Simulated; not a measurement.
Starting structure for the (30-31) surface of hcp Be in its 1x1 cell, outermost plane spacing 0.32 Å in the ideal cut.

```yaml
crystal:
  lattice:
    - [2.26165, 0.00000, 0.00000]
    - [-1.13082, 10.88455, 0.00000]
    - [0.00000, 0.00000, 27.00000]
  atoms:
    - { symbol: Be, position: [0.37365, 0.74730, 0.30376] }
    - { symbol: Be, position: [0.78762, 0.57524, 0.31566] }
    - { symbol: Be, position: [0.53492, 0.06984, 0.32755] }
    - { symbol: Be, position: [0.94889, 0.89778, 0.33944] }
    - { symbol: Be, position: [0.69619, 0.39238, 0.35134] }
    - { symbol: Be, position: [0.11016, 0.22032, 0.36323] }
    - { symbol: Be, position: [0.85746, 0.71492, 0.37512] }
    - { symbol: Be, position: [0.27143, 0.54286, 0.38702] }
    - { symbol: Be, position: [0.01873, 0.03746, 0.39891] }
    - { symbol: Be, position: [0.43270, 0.86540, 0.41080] }
    - { symbol: Be, position: [0.18000, 0.36000, 0.42270] }
    - { symbol: Be, position: [0.59397, 0.18794, 0.43459] }
    - { symbol: Be, position: [0.34127, 0.68254, 0.44648] }
    - { symbol: Be, position: [0.75524, 0.51048, 0.45837] }
    - { symbol: Be, position: [0.50254, 0.00508, 0.47027] }
    - { symbol: Be, position: [0.91651, 0.83302, 0.48216] }
    - { symbol: Be, position: [0.66381, 0.32762, 0.49405] }
    - { symbol: Be, position: [0.07778, 0.15556, 0.50595] }
    - { symbol: Be, position: [0.82508, 0.65016, 0.51784] }
    - { symbol: Be, position: [0.23905, 0.47809, 0.52973] }
    - { symbol: Be, position: [0.98635, 0.97270, 0.54163] }
    - { symbol: Be, position: [0.40032, 0.80063, 0.55352] }
    - { symbol: Be, position: [0.14762, 0.29524, 0.56541] }
    - { symbol: Be, position: [0.56159, 0.12317, 0.57730] }
    - { symbol: Be, position: [0.30889, 0.61778, 0.58920] }
    - { symbol: Be, position: [0.72286, 0.44571, 0.60109] }
    - { symbol: Be, position: [0.47016, 0.94032, 0.61298] }
    - { symbol: Be, position: [0.88413, 0.76825, 0.62488] }
    - { symbol: Be, position: [0.63143, 0.26286, 0.63677] }
    - { symbol: Be, position: [0.04540, 0.09079, 0.64866] }
    - { symbol: Be, position: [0.79270, 0.58540, 0.66056] }
    - { symbol: Be, position: [0.20667, 0.41333, 0.67245] }
    - { symbol: Be, position: [0.95397, 0.90794, 0.68434] }
    - { symbol: Be, position: [0.36794, 0.73587, 0.69624] }
```

These are PBE (plane waves to 420 eV, PAW) values and carry that method's errors.

Model: 34-atom slab, 10.6 Å thick at the start, 17x4x1 mesh, Fermi-Dirac 0.1 eV, dipole correction, all atoms relaxed; held to the part of the start's symmetry that mesh and held atoms allow; no spin, no spin-orbit, no U.

Q: Which atoms move most when this structure relaxes, how far, and what energy is gained?

A: the energy falls by 0.22 eV. Moves over a fifth of the largest (Å, atoms counted from 1):

| atom | Δx | Δy | Δz |
|---|---|---|---|
| Be1 | 0.00 | -0.07 | 0.14 |
| Be34 | 0.00 | 0.07 | -0.14 |
| Be3 | 0.00 | -0.05 | 0.14 |
| Be32 | 0.00 | 0.05 | -0.14 |
| Be7 | 0.00 | 0.01 | 0.09 |
| Be8 | 0.00 | 0.00 | -0.09 |
| Be27 | 0.00 | 0.00 | 0.09 |
| Be28 | 0.00 | -0.01 | -0.09 |
| Be9 | 0.00 | -0.01 | 0.08 |
| Be26 | 0.00 | 0.01 | -0.08 |
| Be14 | 0.00 | 0.00 | -0.07 |
| Be15 | 0.00 | 0.00 | 0.07 |
| Be20 | 0.00 | 0.00 | -0.07 |
| Be21 | 0.00 | 0.00 | 0.07 |
| Be13 | 0.00 | -0.01 | 0.04 |
| Be22 | 0.00 | 0.01 | -0.04 |
| Be11 | 0.00 | -0.03 | -0.02 |
| Be24 | 0.00 | 0.03 | 0.02 |

Path of the relaxation:

| step | E − E_final (eV) | largest force component (eV/Å) |
|---|---|---|
| 1 | 0.223 | 0.461 |
| 2 | 0.045 | 0.232 |
| 3 | 0.001 | 0.026 |
| 4 | 0.000 | 0.014 |
